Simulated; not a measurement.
Base system: CdSe in the zinc blende structure (space group F-43m, No. 216; a = 6.082 Å). Axes: x, y, z lie along the cube axes.

The values are results of PBEsol (plane waves to 420 eV, PAW, no SOC), not measurements.

Small strains at fixed cell, atoms relaxed; stresses less that of the base, compression positive, in the order xx, yy, zz, yz, xz, xy:

| strain tensor components (%) | stress (GPa) |
|---|---|
| -0.70, -0.89, 0.97, -0.92, -0.75, 0.66 | 0.41, 0.44, 0.11, 0.42, 0.34, -0.31 |
| -0.30, -0.30, -0.30, 0.00, 0.00, 0.00 | 0.48, 0.48, 0.48, 0.00, 0.00, 0.00 |
| 0.00, -0.94, 0.00, 0.00, 0.00, 0.00 | 0.45, 0.61, 0.45, 0.00, 0.00, 0.00 |
| 0.00, 0.00, 1.55, 0.00, 0.00, 0.00 | -0.68, -0.68, -0.97, 0.00, 0.00, 0.00 |

Problem. Extract the cubic elastic constants and what follows from them, and test mechanical stability.

Solution. With σ_ii = C11 ε_ii + C12 (tr ε − ε_ii) and σ_ij = 2 C44 ε_ij (tension positive), least squares gives C11 ≈ 63 GPa, C12 ≈ 45 GPa and C44 ≈ 23 GPa (good to about 1 GPa or a few per cent; finite strains leave small residuals). Then B = (C11 + 2 C12)/3 ≈ 51 GPa. The Born criteria for a cubic crystal are met. Phonon stability is a separate test, not made here.

No phonon test of stability was made.

The program is a quantum-chemistry and plane-wave code.
